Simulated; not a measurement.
Unnamed-code run on a (100) slab of MgF2 (cut from a parent of space group no. 58; 12 atoms in the cell): self-consistent single point.

Computed with PBEsol, default PAW files made with PBE (plane waves; the unnamed code).

```
CELL_PARAMETERS angstrom
      4.75863     0.00000     0.00000
      0.00000     3.10779     0.00000
      0.00000     0.00000    22.99999
ATOMIC_POSITIONS crystal
  Mg 0.50000 0.50000 0.34781
  Mg 0.00000 0.00000 0.44927
  F  0.17982 0.50000 0.40581
  F  0.82018 0.50000 0.49273
  F  0.32018 0.00000 0.30435
  F  0.67982 0.00000 0.39127
  Mg 0.50000 0.50000 0.55073
  Mg 0.00000 0.00000 0.65219
  F  0.17982 0.50000 0.60873
  F  0.82018 0.50000 0.69565
  F  0.32018 0.00000 0.50727
  F  0.67982 0.00000 0.59419
```

Reference input (self-consistent single point, DFT, PBEsol, plane waves, default PAW files made with PBE): basis.ecutwfc = 30.9 Ry; kpoints.mp_grid.grid = 3 5 1; hamiltonian.xc = pbesol; hamiltonian.pseudopotentials = {kind: paw} (the program's default PAW files); scf.occupations.method = fermi_dirac; scf.occupations.width = 0.0037 Ry. This run's input differs from it in these lines:

Unnamed-code input:
```diff
@@ -23,3 +23,3 @@
   mp_grid:
-    grid: [3, 5, 1]
+    grid: [5, 8, 1]
 hamiltonian:
```

The program printed (abridged):

```
SCF iter   1: F=—  HF=-14069.878862 eV  |F-HF|=—  |Δ(HF+E_count)|=         —  Δρ=7.94e-3  dr2=1.28e-1  ethr=1.77e-3  ⟨swp⟩=8.0  Hψ=4013  notcnv=0  defer=25
all-band conjugate gradients solve this SCF's bands
preconditioner: auto → Resta (q_TF=auto, 2.210 Å⁻¹)
SCF iter   2: F=—  HF=-14069.844000 eV  |F-HF|=—  |Δ(HF+E_count)|=   3.49e-2  Δρ=1.64e-3  dr2=4.28e-3  ethr=1.34e-4  ⟨swp⟩=2.2  Hψ=1616  notcnv=0  defer=83
   [... lines left out ...]
SCF iter   5: F=—  HF=-14069.843481 eV  |F-HF|=—  |Δ(HF+E_count)|=   1.56e-4  Δρ=8.93e-5  dr2=1.38e-5  ethr=9.12e-8  ⟨swp⟩=2.1  Hψ=1299  notcnv=0  defer=83
SCF iter   6: F=—  HF=-14069.843482 eV  |F-HF|=—  |Δ(HF+E_count)|=   1.08e-7  Δρ=1.80e-5  dr2=5.77e-7  ethr=1.44e-8  ⟨swp⟩=2.1  Hψ=1328  notcnv=0  defer=83
SCF iter   7: F=—  HF=-14069.843482 eV  |F-HF|=—  |Δ(HF+E_count)|=   3.42e-7  Δρ=7.19e-6  dr2=1.01e-7  ethr=1.04e-10  ⟨swp⟩=17.8  Hψ=5113  notcnv=0
SCF iter   8: F=-14069.843482 eV  HF=-14069.843482 eV  |F-HF|=1.01e-8  |Δ(HF+E_count)|=   1.92e-8  Δρ=3.21e-6  dr2=2.16e-8  ethr=1.04e-10  ⟨swp⟩=8.0  Hψ=3268  notcnv=0
SCF 1 converged in 8 iterations: F = -14069.843482 eV  dr2 = 2.16e-8
Free energy (F): -14069.843482 eV
Internal energy: -14069.843482 eV  (E = F + TS)
E sigma→0 (E₀):  -14069.843482 eV
Fermi energy:    -1.379898 eV
--- Forces (eV/Å), atoms counted from 1 ---
  atom   1  Mg    -1.49916327     0.00000000    -0.34690598
  atom   2  Mg     0.13681107    -0.00000000    -0.02287686
  atom   3  F     -0.11399899    -0.00000000     0.28308902
  atom   4  F     -0.00813099    -0.00000000    -0.14636838
  atom   5  F      1.20660228     0.00000000     0.83912549
  atom   6  F      0.27786665     0.00000000    -0.34008329
  atom   7  Mg     0.13681107    -0.00000000     0.02287686
  atom   8  Mg    -1.49916327     0.00000000     0.34690598
  atom   9  F      0.27786665     0.00000000     0.34008329
   [... lines left out ...]
  atom  12  F     -0.11399899    -0.00000000    -0.28308902
--- Stress (GPa, compression-positive) ---
       -2.362375       0.000000       0.000000
        0.000000      -3.625106       0.000000
        0.000000       0.000000      -2.142945
  P = ⅓ Tr σ = -2.7101 GPa (-27.101 kbar)
  The stress holds the Pulay correction. Without it, at fixed plane waves, as pw.x and ABINIT print it: P = -2.9970 GPa
```

The run converged in 8 iterations. Against the reference run the free energy hardly moves (within 1 meV/atom), the largest force stays at 1.539 eV/Å and the gap on the mesh goes from 5.562 to 5.551 eV.

The starting cell comes from a database of computed structures (which also holds hypothetical and non-ambient phases and stackings), without a prior relaxation at this level. The slab is cut from that crystal, and its faces are unrelaxed. Its lattice was rescaled by up to half a per cent. Spin polarisation is off, though cut faces can carry moments; a gap of a slab can lie between surface states. Forces in this geometry exceed 1 eV/Å.
